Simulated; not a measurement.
Start from RuSb₂ (space group Pnnm, No. 58; a = 5.957 Å, b = 6.663 Å, c = 3.176 Å). Axes: x, y, z lie along a, b, c of the conventional cell.

Now apply this change: a pure shear with ε_yz = ε_zy = -0.0022, atoms relaxed at fixed cell.

Levels (PAW): PBEsol (420 eV, no spin-orbit coupling); r2SCAN (500 eV, no spin-orbit coupling).

The geometry is relaxed with PBEsol.

| Item | Value |
|---|---|
| PBEsol gap character | absent |
| PBEsol band gap | zero |
| PBEsol pressure | 0.0 GPa |

With r2SCAN at the same geometry, the gap character goes from absent to indirect, C₂ → Γ–A (54 % along); the band gap becomes 0.15 eV (PBEsol: zero); the pressure goes from zero to 3.0 GPa.

Single points use the geometry relaxed with PBEsol. Their cutoffs differ, which shifts pressures a little. Spin-orbit coupling, missing from the scalar runs, can matter with Sb. The cells carry an imposed strain or load. Whether these cells are dynamically stable was not tested. All final runs are without spin polarisation. A zero or small gap of RuSb2 can be the functional's error rather than a property of the material. Labels are those of the standard path for the cell's own space group.
